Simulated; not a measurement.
**MgTe under a change: uniaxial strain ε_zz = +1.50 %**

The reference is MgTe in the zinc blende structure (space group F-43m, No. 216; a = 6.439 Å). Axes: x, y, z lie along the cube axes.

One thing is altered: the cell is stretched by 1.50 % along z with no lateral relaxation, atoms relaxed at fixed cell.

Method: PBEsol, no spin-orbit coupling. k-mesh 9×9×9 (Γ-centred); smearing 0.05 eV (Fermi–Dirac).

The volume per atom increases by 0.50 Å³, from 33.38 Å³ to 33.88 Å³ and the space group becomes I-4m2 (No. 119) (base: F-43m (No. 216)). The shortest interatomic distance goes up by 0.014 Å to 2.802 Å and the energy goes up by 1.1 meV/atom. The pressure (mean of the normal stresses, compression positive) falls by 0.53 GPa to -0.54 GPa and the band gap decreases by 0.08 eV, from 2.35 eV to 2.27 eV. The gap character remains direct at Γ and the electron mass remains 0.16 mₑ (at Γ). The valence-band top at Γ (three highest levels, from the VBM) changes from 0.00, 0.00, 0.00 eV to 0.00, 0.00, -0.04 eV and the valley order (the lowest conduction-band minima on the path, energy above the VBM, named in the base's zone) changes from Γ 2.35 eV; X along ⟨100⟩ 2.71 eV; L along ⟨111⟩ 3.18 eV to Γ 2.27 eV; X along [010] 2.71 eV; X along [001] 2.75 eV; L along [111] 3.12 eV. The stress (xx, yy, zz, yz, xz, xy; compression positive) is (-0.46, -0.46, -0.68, 0.00, 0.00, 0.00) GPa.

With Te present, leaving out spin-orbit coupling can change the band edges. Masses are band curvatures over ±0.01 Å⁻¹ around the edge. No phonon test of stability was made. Labels are those of the standard path for the cell's own space group.
